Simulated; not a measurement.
Band offset of CdS/CdSe (10-10) on CdS by the potential line-up, from a (10-10) superlattice of 4 layers of CdS and 4 of CdSe (both in the wurtzite type), in-plane lattice that of CdS; the cell holds Cd16S8Se8. Offsets are the edge of CdSe less that of CdS.

Method: PBE (plane waves to 420 eV, PAW). Scalar-relativistic, without spin–orbit coupling; PBE gaps are too small against experiment. Its k-point mesh 6×4×1, Fermi–Dirac width 0.01 eV.

| quantity (eV) | CdS | CdSe |
|---|---|---|
| valence edge over the bulk's mean potential (PBE) | 0.896 | 0.765 |
| conduction edge over the same (PBE) | 2.008 | 1.264 |

In the superlattice the mean electrostatic potential energy in CdSe lies +0.659 eV against that in CdS (PBE).

Task: Work out the offsets.

Result: Valence: 0.765 − (0.896) + (+0.659) = +0.53 eV. Conduction: 1.264 − (2.008) + (+0.659) = -0.08 eV.
